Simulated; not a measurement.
B20 (FeSi-type) SiOs, treated with r²SCAN+rVV10 (PAW).

Numerical settings: plane-wave cutoff 500 eV, 8×8×8 k mesh, Fermi–Dirac smearing 0.05 eV, no spin polarisation, scalar-relativistic PAW data made under PBE.

Cell (relaxed at this level):

```
CELL_PARAMETERS angstrom
      4.74534     0.00000     0.00000
      0.00000     4.74534     0.00000
      0.00000     0.00000     4.74534
ATOMIC_POSITIONS crystal
  Si 0.16387 0.33613 0.66387
  Si 0.33613 0.66387 0.16387
  Si 0.66387 0.16387 0.33613
  Si 0.83613 0.83613 0.83613
  Os 0.87520 0.62480 0.37520
  Os 0.62480 0.37520 0.87520
  Os 0.37520 0.87520 0.62480
  Os 0.12480 0.12480 0.12480
```

Task: Predict the band gap.

Result: 
* **band gap**: 0.63 eV (on the SCF k mesh)

Spin–orbit coupling is not included.

The computed numbers hold no vibrational or temperature effects.
